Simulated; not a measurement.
```yaml
crystal:
  lattice:
    - [3.94969, 0.00000, 0.00000]
    - [0.00000, 2.82856, 2.83888]
    - [0.00000, -2.82856, 2.83888]
  atoms:
    - { symbol: Ba, position: [0.00000, 0.99604, 0.99604] }
    - { symbol: Ti, position: [0.50000, 0.49607, 0.49607] }
    - { symbol: O, position: [0.50000, 0.99592, 0.49595] }
    - { symbol: O, position: [0.50000, 0.49595, 0.99592] }
    - { symbol: O, position: [0.00000, 0.49591, 0.49591] }
```

No spin polarisation.

0.317 electrons added to each cell, a density of 5.0×10^21 cm⁻³, with a uniform compensating background at fixed cell and a 300 K Fermi–Dirac width.

Method: PBEsol, no spin-orbit coupling. Settings: 12×12×12 k-points, 0.0259 eV Fermi–Dirac smearing.

**Question.** Predict the gap character, gap between the host's bands and Fermi level from band edge.

**Answer.** The gap character is indirect, E₀ → Γ and the gap between the host's bands is 2.14 eV. The Fermi level relative to the doped band's edge (positive inside the band; to 0.05 eV) comes out as +0.40 eV.

Charged cell with a jellium background: band edges are those of the host's band count, energies are not comparable with the neutral cell, and many-body gap narrowing is missing. No phonon test of stability was made. All final runs are without spin polarisation. The cell was made from BaTiO₃ (space group Amm2, No. 38) by this change: electrons 5.0×10^21 cm⁻³. This is not the structure that BaTiO3 has at room temperature and ambient pressure.
